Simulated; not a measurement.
**Effect of 3 layers on Rb**

The reference is Rb in the bcc (W type) structure (space group Im-3m, No. 229; a = 5.6710 Å). Axes: x, y, z lie along the cube axes.

Perturbation: a free-standing slab of 3 layers (3 atoms, 1 a layer) is cut normal to [110], with 15 Å of vacuum and the in-plane cell held at bulk; forces were under the threshold from the start, so the atoms kept their bulk positions.

The values are results of PBE, PAW, 420 eV (without spin-orbit coupling), not measurements. Settings: 10×10×1 k-points, 0.05 eV Fermi–Dirac smearing, for the changed cell.

* **Layer's space group (with vacuum)**: Cmmm (No. 65)
* **Band gap**: zero (base zero)
* **Excess energy per area of both faces (slab less bulk energy over the cell's area: twice a surface energy)**: 0.16 J/m²
* **Thickness between the outermost nuclei**: 8.02 Å

Slab and bulk use different k-meshes, which limits the precision of the excess energy. Stability against distortions was not tested. All final runs are without spin polarisation.
